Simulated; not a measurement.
Band offsets of GaN less MgO at a (001) junction, both in the rock salt type (GaN held in this type, which need not be the stable form) on the lattice of MgO, plain interfaces, from a 6/6 superlattice relaxed at PBE. Every level ran on that geometry; hybrids on coarser meshes.

Levels used, each named beside its values: PBE (plane waves to 420 eV, PAW); r2SCAN (plane waves to 500 eV, PAW); HSE06 (plane waves to 420 eV, PAW). Geometries and values that name no level are of the first. Spin–orbit coupling is left out; PBE gaps are too small against experiment. Its k-point mesh 8×8×1, Fermi–Dirac width 0.01 eV. HSE06 ran on meshes of its own (7×7×5, 6×6×1); its edges and gaps are taken over the mesh and over extra points off it, mostly where PBE has its edges.

```
level   valence offset (eV)  conduction offset (eV)  alignment
------  -------------------  ----------------------  ---------
PBE                   +1.97                   -2.09     type I
r2SCAN                +2.11                   -2.31     type I
HSE06            (withheld)              (withheld)          –
```

Question: Fill in the missing entries.

Answer: 
- HSE06, valence offset (eV): +2.35
- HSE06, conduction offset (eV): -2.20

Against the last row, PBE's valence offset differs by -0.38 eV and its conduction offset by +0.11 eV (PBE less that row).
